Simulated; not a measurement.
Cell and atoms of amorphous In9Ga9Zn9O36H:

```yaml
crystal:
  lattice:
    - [9.28391, 0.00000, 0.00000]
    - [0.00000, 9.28391, 0.00000]
    - [0.00000, 0.00000, 9.28391]
  atoms:
    - { symbol: In, position: [0.53200, 0.35355, 0.47322] }
    - { symbol: In, position: [0.92846, 0.48693, 0.34396] }
    - { symbol: In, position: [0.44826, 0.08340, 0.81193] }
    - { symbol: In, position: [0.62598, 0.58037, 0.19002] }
    - { symbol: In, position: [0.28476, 0.42128, 0.19278] }
    - { symbol: In, position: [0.79031, 0.96178, 0.64478] }
    - { symbol: In, position: [0.40007, 0.71875, 0.90003] }
    - { symbol: In, position: [0.17567, 0.08371, 0.05176] }
    - { symbol: In, position: [0.14814, 0.49407, 0.78402] }
    - { symbol: Ga, position: [0.37339, 0.83047, 0.19420] }
    - { symbol: Ga, position: [0.40895, 0.96959, 0.52067] }
    - { symbol: Ga, position: [0.15718, 0.82497, 0.71247] }
    - { symbol: Ga, position: [0.76674, 0.15445, 0.92355] }
    - { symbol: Ga, position: [0.27810, 0.62125, 0.45128] }
    - { symbol: Ga, position: [0.64175, 0.66587, 0.55479] }
    - { symbol: Ga, position: [0.55286, 0.43910, 0.82844] }
    - { symbol: Ga, position: [0.16099, 0.25310, 0.46591] }
    - { symbol: Ga, position: [0.80797, 0.64430, 0.86513] }
    - { symbol: Zn, position: [0.74180, 0.85948, 0.34511] }
    - { symbol: Zn, position: [0.84608, 0.16654, 0.30671] }
    - { symbol: Zn, position: [0.95069, 0.37752, 0.02293] }
    - { symbol: Zn, position: [0.67308, 0.90465, 0.04308] }
    - { symbol: Zn, position: [0.52941, 0.20162, 0.13697] }
    - { symbol: Zn, position: [0.09520, 0.68308, 0.09017] }
    - { symbol: Zn, position: [0.84337, 0.36263, 0.63665] }
    - { symbol: Zn, position: [0.10083, 0.93740, 0.36697] }
    - { symbol: Zn, position: [0.05280, 0.15030, 0.75770] }
    - { symbol: O, position: [0.83933, 0.50900, 0.13616] }
    - { symbol: O, position: [0.14976, 0.65591, 0.60161] }
    - { symbol: O, position: [0.21067, 0.06294, 0.49534] }
    - { symbol: O, position: [0.16715, 0.72018, 0.88677] }
    - { symbol: O, position: [0.96611, 0.17198, 0.98242] }
    - { symbol: O, position: [0.38098, 0.63757, 0.12533] }
    - { symbol: O, position: [0.48002, 0.59333, 0.46108] }
    - { symbol: O, position: [0.15194, 0.88880, 0.16641] }
    - { symbol: O, position: [0.82532, 0.17478, 0.72646] }
    - { symbol: O, position: [0.77388, 0.73422, 0.69162] }
    - { symbol: O, position: [0.76679, 0.64530, 0.39023] }
    - { symbol: O, position: [0.89420, 0.97985, 0.41296] }
    - { symbol: O, position: [0.66192, 0.98577, 0.85313] }
    - { symbol: O, position: [0.71793, 0.10830, 0.13387] }
    - { symbol: O, position: [0.76902, 0.32444, 0.43028] }
    - { symbol: O, position: [0.41128, 0.92494, 0.01281] }
    - { symbol: O, position: [0.06968, 0.32959, 0.63223] }
    - { symbol: O, position: [0.48716, 0.15054, 0.58699] }
    - { symbol: O, position: [0.35712, 0.88191, 0.70671] }
    - { symbol: O, position: [0.32255, 0.82998, 0.39026] }
    - { symbol: O, position: [0.32471, 0.19284, 0.17651] }
    - { symbol: O, position: [0.00485, 0.94381, 0.73888] }
    - { symbol: O, position: [0.59664, 0.81009, 0.20599] }
    - { symbol: O, position: [0.91230, 0.48023, 0.82443] }
    - { symbol: O, position: [0.37566, 0.51614, 0.79129] }
    - { symbol: O, position: [0.52385, 0.38739, 0.23760] }
    - { symbol: O, position: [0.60583, 0.88321, 0.51802] }
    - { symbol: O, position: [0.87977, 0.78907, 0.99352] }
    - { symbol: O, position: [0.24369, 0.16293, 0.85359] }
    - { symbol: O, position: [0.62039, 0.60272, 0.93922] }
    - { symbol: O, position: [0.13067, 0.59505, 0.29758] }
    - { symbol: O, position: [0.14208, 0.46382, 0.02100] }
    - { symbol: O, position: [0.29806, 0.39508, 0.43331] }
    - { symbol: O, position: [0.64708, 0.46216, 0.65347] }
    - { symbol: O, position: [0.57951, 0.26347, 0.91915] }
    - { symbol: O, position: [0.03654, 0.27653, 0.30540] }
    - { symbol: H, position: [0.93089, 0.85559, 0.92726] }
```

Computed with PBE, scalar-relativistic without spin-orbit coupling (plane waves to 420 eV, PAW). Neutral PBE cell, which sets geometry, pressure and energy: sampling: a 2×2×2 Γ-centred mesh; Fermi-Dirac width 0.02 eV; collinear spin, started from a total moment of 1 μB. The usual formal charges leave 1 electrons over, so the level spacing at the Fermi energy parts defect or band states and needn't be the band gap.

Preparation: random packing, a CHGNet melt and quench, and a DFT relaxation. O atoms were pushed apart under 1.9 Å during the dynamics, to hinder bonds among them. The hot cell started wider than the set density and was brought back towards it in steps. It is the lowest in DFT energy of 2 quenches. It is a model cell: composition and starting density were chosen by hand, and all elements were melted together. No dispersion term was used. Its density started from a set value of 5.87 and ended at 5.87 g/cm³. The simulated quench (nominally 440 K/ps over its main leg) is rapid and tends to freeze in more defects than a deposited or slowly cooled glass has. One small periodic cell is one sample of the glass; other quenches scatter about these values. The volume was held where the preparation left it.

Give the pressure, the energy against reference phases and the spacing of the highest filled and lowest empty levels.


```json
{
 "Pressure on a 2×2×2 Γ-centred mesh": "2.02 GPa",
 "Largest force and stress component on that mesh (the relaxation ran on the zone centre alone)": "0.07 eV/Å and 3.7 GPa",
 "Energy relative to spinel ZnGa2O4 + bixbyite In2O3 + wurtzite ZnO + H2 gas (lowest mix at this level among the phases computed, not always the ambient ones)": "0.165 eV/atom",
 "Level spacing at the Fermi energy on a 2×2×2 Γ-centred mesh (PBE)": "within the smearing (under twice its width)",
 "net_moment": "0.00 μB"
}
```

The spare electrons fill defect levels or the bottom of the conduction band, and the levels at the Fermi energy are partly filled.

Bonds are counted up to In-In 3.12 Å, In-Ga 2.90 Å, In-Zn 2.90 Å, In-O 2.54 Å, In-H 2.08 Å, Ga-Ga 2.68 Å, Ga-Zn 2.68 Å, Ga-O 2.32 Å, Ga-H 1.84 Å, Zn-Zn 2.68 Å, Zn-O 2.56 Å, Zn-H 1.84 Å, O-O 1.58 Å, O-H 1.16 Å, H-H 0.90 Å. Two cations that share two anions don't count as bonded, nor two that share one unless they lie closer than In-In 3.04 Å, In-Ga 2.82 Å, In-Zn 2.82 Å, Ga-Ga 2.61 Å, Ga-Zn 2.61 Å, Zn-Zn 2.61 Å.
